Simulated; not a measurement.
This concerns the energy of the reaction as written. Reaction: cell B → cell A. Negative: the products are lower in energy.

Cell A: a periodic cell of C (diamond, Fd-3m) with six twin planes parallel to (111), the closest two on neighbouring double layers, composition C48, 5.5 Å² in cross-section and 49.6 Å long, its in-plane vectors held at the host's; spin state with PBE: run without spin, k-point mesh 10×10×1.
```xyz
48
Lattice="2.5255 0.0000 0.0000 -1.2627 2.1871 0.0000 0.0000 0.0000 49.6491" Properties=species:S:1:pos:R:3 pbc="T T T"
C      0.0000     0.0000     0.0143
C      0.0000     1.4581     0.5299
C      0.0000     1.4581     2.0762
C      1.2627     0.7290     2.5917
C      1.2627     0.7290     4.1379
C      0.0000     0.0000     4.6536
C      0.0000     0.0000     6.1987
C      0.0000     1.4581     6.7174
C      0.0000     1.4581     8.2873
C      0.0000     0.0000     8.8060
C      0.0000     0.0000    10.3510
C      1.2627     0.7290    10.8668
C      1.2627     0.7290    12.4128
C      0.0000     1.4581    12.9286
C      0.0000     1.4581    14.4736
C      0.0000     0.0000    14.9923
C      0.0000     0.0000    16.5622
C      0.0000     1.4581    17.0810
C      0.0000     1.4581    18.6260
C      1.2627     0.7290    19.1418
C      1.2627     0.7290    20.6880
C      0.0000     0.0000    21.2036
C      0.0000     0.0000    22.7500
C      0.0000     1.4581    23.2655
C      0.0000     1.4581    24.8119
C      1.2627     0.7290    25.3274
C      1.2627     0.7290    26.8738
C      0.0000     0.0000    27.3893
C      0.0000     0.0000    28.9355
C      0.0000     1.4581    29.4512
C      0.0000     1.4581    30.9962
C      1.2627     0.7290    31.5150
C      1.2627     0.7290    33.0845
C      0.0000     1.4581    33.6036
C      0.0000     1.4581    35.1469
C      0.0000     0.0000    35.6666
C      0.0000     0.0000    37.2342
C      0.0000     1.4581    37.7570
C      0.0000     1.4581    39.3246
C      0.0000     0.0000    39.8442
C      0.0000     0.0000    41.3886
C      1.2627     0.7290    41.9047
C      1.2627     0.7290    43.4493
C      0.0000     1.4581    43.9681
C      0.0000     1.4581    45.5378
C      1.2627     0.7290    46.0566
C      1.2627     0.7290    47.6016
C      0.0000     0.0000    48.1173
```

Cell B: defect-free, unstrained diamond in a cell of composition C48, 3.50 g/cm³, with a, b and their angle held at those of C (diamond, Fd-3m); spin state with PBE: run without spin, k-point mesh 10×10×1.
```xyz
48
Lattice="2.5255 0.0000 0.0000 -1.2627 2.1871 0.0000 0.0000 0.0000 49.4891" Properties=species:S:1:pos:R:3 pbc="T T T"
C      0.0000     0.0000     0.0000
C      0.0000     1.4581     0.5155
C      0.0000     1.4581     2.0620
C      1.2627     0.7290     2.5776
C      1.2627     0.7290     4.1241
C      0.0000     0.0000     4.6396
C      0.0000     0.0000     6.1861
C      0.0000     1.4581     6.7016
C      0.0000     1.4581     8.2482
C      1.2627     0.7290     8.7637
C      1.2627     0.7290    10.3102
C      0.0000     0.0000    10.8257
C      0.0000     0.0000    12.3723
C      0.0000     1.4581    12.8878
C      0.0000     1.4581    14.4343
C      1.2627     0.7290    14.9498
C      1.2627     0.7290    16.4964
C      0.0000     0.0000    17.0119
C      0.0000     0.0000    18.5584
C      0.0000     1.4581    19.0739
C      0.0000     1.4581    20.6205
C      1.2627     0.7290    21.1360
C      1.2627     0.7290    22.6825
C      0.0000     0.0000    23.1980
C      0.0000     0.0000    24.7446
C      0.0000     1.4581    25.2601
C      0.0000     1.4581    26.8066
C      1.2627     0.7290    27.3221
C      1.2627     0.7290    28.8686
C      0.0000     0.0000    29.3842
C      0.0000     0.0000    30.9307
C      0.0000     1.4581    31.4462
C      0.0000     1.4581    32.9927
C      1.2627     0.7290    33.5082
C      1.2627     0.7290    35.0548
C      0.0000     0.0000    35.5703
C      0.0000     0.0000    37.1168
C      0.0000     1.4581    37.6323
C      0.0000     1.4581    39.1789
C      1.2627     0.7290    39.6944
C      1.2627     0.7290    41.2409
C      0.0000     0.0000    41.7564
C      0.0000     0.0000    43.3030
C      0.0000     1.4581    43.8185
C      0.0000     1.4581    45.3650
C      1.2627     0.7290    45.8805
C      1.2627     0.7290    47.4271
C      0.0000     0.0000    47.9426
```

Computed with an electronic-structure code (plane waves, PAW), its PAW set soft_1, cutoff 420 eV, 500 eV for r2SCAN. The structures are at rest with PBE, within the held lattices; other levels are single points on them. HSE06 runs on coarser k-point meshes, mended by the PBE difference between the two meshes. Neutral cells; Fermi-Dirac smearing of at most 0.05 eV in the solids, energies taken to zero width. The lattices are those relaxed with PBE or held as stated, so at other levels the solids can be strained, which adds to the spread. Larger cells are relaxed from a start prepared with the learned potential CHGNet, on a coarser mesh till forces fall under 0.03 eV/Å, which some starts already meet. A dispersion term (D3(BJ), or D4 for r2SCAN) was computed beside these levels and is taken off wherever the name lacks it. Static lattices, no vibrational contributions. The structures are the rest points that the relaxations reached, not proven lowest. No correction for cell size. Cell A has symmetry P3m1 and got no random move, so less symmetric positions, which may lie lower, weren't tried. Cell B has symmetry Fd-3m and got no random move, so less symmetric positions, which may lie lower, weren't tried.

Levels: PBE, LDA, RPBE, r2SCAN, r2SCAN+D4, HSE06.

Question: At which levels does the right-hand side lie lower?

Answer: uphill: PBE (0.23), LDA (0.30), RPBE (0.20), r2SCAN (0.29), r2SCAN+D4 (0.30), HSE06 (0.31) (values in eV; within 0.05 eV of zero counts as too close to call). The levels span 0.11 eV, from RPBE (0.20) to HSE06 (0.31).

The program is a first-principles code.
